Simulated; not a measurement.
Consider PbO (space group P4/nmm, No. 129; a = 4.0343 Å, c = 4.9948 Å; layered, stacked along the Cartesian z axis).

Now apply this change: the layers are restacked (one layer a cell, next layer shifted by [1/2, 1/2], start I4/mmm; a/√3 is a third of the long diagonal of a hexagonal layer's cell, and shifts in brackets are in units of the in-plane vectors) and relaxed.

Levels (PAW): PBE-D3(BJ) (420 eV, no spin-orbit coupling); PBE+SOC (420 eV, noncollinear with spin-orbit coupling).

The geometry is relaxed with PBE-D3(BJ).

```
Item                           Result
------------------------  -----------
PBE-D3(BJ) band gap           1.70 eV
PBE-D3(BJ) gap character  direct at Γ
```

What does PBE+SOC give at this geometry for the electron mass, valence-band top at Γ, band gap and gap character?

The electron mass is 0.89 mₑ along c, 0.34 mₑ across (at Γ); the valence-band top at Γ (three highest Kramers pairs, from the VBM) amounts to 0.00, -1.34, -1.47 eV; the band gap shrinks by 0.03 eV to 1.67 eV; the gap character (in this cell's own zone, which can be folded) is still direct at Γ.

Single points use the geometry relaxed with PBE-D3(BJ). The spin-orbit shifts are approximate. Spin-orbit coupling, missing from the scalar runs, can matter with Pb. Effective masses come from finite differences of ±0.01 Å⁻¹. Stability against distortions was not tested. The program warned that a D3 coordination switch lies within reach, so dispersion energies are less smooth here. k-point labels follow each cell's own Brillouin zone.
